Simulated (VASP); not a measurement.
**KMgF3: band gap against strain**

KMgF3 (cubic perovskite, Pm-3m, 12.659 Å³/atom and stress up to 0.13 GPa in the relaxed cell, cube axes along x, y and z) under a strain ε along a cube axis (axis z), the other axes held. PBEsol in VASP (plane waves, PAW), 600 eV, 8×8×8 Γ-centred mesh, Gaussian smearing 0.05 eV; ions are relaxed, or left where forces stay under 0.02 eV/Å, within the symmetry of each cell. Gaps are the smallest on the run's k-mesh, which can miss an edge that lies off it, without spin-orbit coupling; in all rows the valence edge lies at about 1.4 Å⁻¹ from Γ and the conduction edge at Γ.

Here s stands for strain and Eg for gap.

| strain (%) | gap (eV) |
|---|---|
| 0.00 | 7.13 |
| 0.50 | 7.09 |
| 1.00 | 7.05 |
| 1.50 | 7.01 |
| 3.00 | ? |

Question: Fit Eg against s with a straight line, and predict the withheld value at s = 3.00.

Answer: Means: s 0.75000, Eg 7.070. About the means, the sum of products is -0.10000 and the sum of squares of s is 1.2500; the slope is their ratio. Least squares gives Eg = 7.130 - 0.0800·s. Residuals (row less fit): 0.000, 0.000, 0.000, 0.000; standard error 0.000 (degrees of freedom: 2). Over these rows the gap moves by about -8 eV per unit strain; the gaps are rounded to 0.01 eV, so the zero residuals don't make the slope exact. At the withheld row, Eg = 7.130 - 0.0800 × 3.0 = 6.890 eV. The calculation gives 6.90 eV, 0.010 eV above the prediction (4.3 % of the range of Eg with this row included). The row lies outside the fitted rows, so this is an extrapolation. The difference is no larger than the rounding of the gaps can cause at this distance, so it shows no clear curvature.

The primitive cell can neither tilt nor turn polar against its symmetry, as such crystals can under strain. Rows are the converged runs of the series near zero and its far end, less any whose ions stayed unrelaxed beside relaxed ones; series whose fitted rows scatter by over a few per cent of the range, as at a crossing or softening among them, aren't shown in this form. Most that stay on the fit to the last digits aren't either.
